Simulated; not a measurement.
## Antifluorite K2Se: smallest direct gap on the k points sampled by level of theory

No measured value is used here.

```csv
level (code),value (eV),cell (Å³/atom)
PBEsol,2.27,36.73
HSE06,3.22,36.73
PBE0,3.89,36.73
```

At these levels the smallest gap is indirect and lower: PBEsol 2.11, HSE06 3.08, PBE0 3.75 eV. Computed values are for a static lattice. Levels without +SOC have no spin–orbit coupling; where heavier elements are present it shifts gaps, mostly down, and can invert bands.  Values are at the PBEsol cell; PBEsol at the level's own equilibrium cell. Cutoffs and k meshes differ between the levels. The program's density-functional and Hartree–Fock values are scalar-relativistic unless marked +SOC, with PAW data made under PBE.

The program is a first-principles code.
